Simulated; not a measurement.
A 16-atom cell of Be(S,Se) started in the zinc blende structure, site fractions S 0.750, Se 0.250, short-range order -0.11 among the nearest mixed sites (0 is random, a negative value favours unlike neighbours), space group Amm2 at the end, an ordered arrangement that its symmetry holds. The mixed sublattice has 8 sites.

The mixing enthalpy is taken against the end members in the zinc blende type, relaxed in the same cell and mesh.

Calculation: PBE (plane waves to 420 eV, PAW). Spin–orbit coupling is left out; PBE gaps are too small against experiment. Its k-point mesh 4×4×4, Fermi–Dirac width 0.01 eV.

```tsv
cell	energy at zero smearing (eV)
BeS	-7975.724
BeSe	-44507.498
Be4S3Se	-17108.448
```

**Question.** Work out the mixing enthalpy per mixed site and the interaction parameter Ω of a regular solution.

**Answer.** With x = 2/8 of the second end member, ΔH = [-17108.448 − 6/8 × (-7975.724) − 2/8 × (-44507.498)] / 8 = 27.4 meV against the separate end members. Ω = ΔH / x(1 − x) = 146 meV.
